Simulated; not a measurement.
N on the 1x1 (111) surface of fcc Au (the real clean face reconstructs), one in a 1x1 cell, started at the site 'bridge Au-Au (span 2.9 Å)'

All values below come from PBE (plane waves to 420 eV, PAW).

Set-up: 5 atoms, 7.2 Å thick at the start under the adsorbate (thin: gaps and levels are the slab's own); mesh 12x12x1; 0.1 eV smearing; dipole correction on; 2 atoms held, the rest relaxed; symmetry of the start imposed; spin-polarised, no spin-orbit, no U, no dispersion correction. The starting moment vanished. At the end it is bonded to 3 Au. In PBE it is, or lies within 0.03 eV of, the lowest of the starts that converged.

```
Property                                                                                                                                         Result
--------------------------------------------------------------------------------------  ---------------------------------------------------------------
adsorption energy against ½ N2(g)                                                                                                            356 kJ/mol
work function of the top face                                                                                                                   6.41 eV
change of the work function                                                                                                                     1.28 eV
change of the step from the bottom to the top vacuum level, against the clean slab                                                              1.20 eV
energy released by relaxation                                                                                                                   0.38 eV
height of the binding atom over the mean of the host atoms within 0.3 Å of the top one                                                          1.173 Å
magnetic moment of the cell                                                                                                                     0.00 μB
nearest host atoms of the binding atom                                                                         Au at 2.06 Å, Au at 3.93 Å, Au at 5.93 Å
largest move of a host atom                                                                                                                      0.04 Å
note                                                                                    in the relaxation the adsorbate left its starting site by 0.8 Å
cost                                                                                                                            roughly 15 core-minutes
```

A negative adsorption energy means that the adsorbate is more stable on the surface than in its reference.
